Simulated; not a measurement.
The reference is HgTe in the zinc blende structure (space group F-43m, No. 216; a = 6.5728 Å).

Method: plane-wave PAW DFT at the r2SCAN level (unnamed code 500 eV), scalar-relativistic without spin-orbit coupling.

Base values:

| Quantity | Result |
|---|---|
| Band gap | zero |
| Volume per atom | 35.49 Å³ |

It is then changed as follows: every Hg is replaced by Cd, then cell and atoms are relaxed.

What happens to the band gap and volume per atom?

The band gap changes from zero to 1.17 eV; the volume per atom decreases by 0.25 Å³, from 35.49 Å³ to 35.24 Å³.

Spin-orbit coupling, missing from the scalar runs, can matter with Hg and Te. Whether these cells are dynamically stable was not tested. The final runs are not spin-polarised. The zero gap of HgTe is a property of the material: it is a semimetal with an inverted band order, whereas CdTe is a semiconductor.
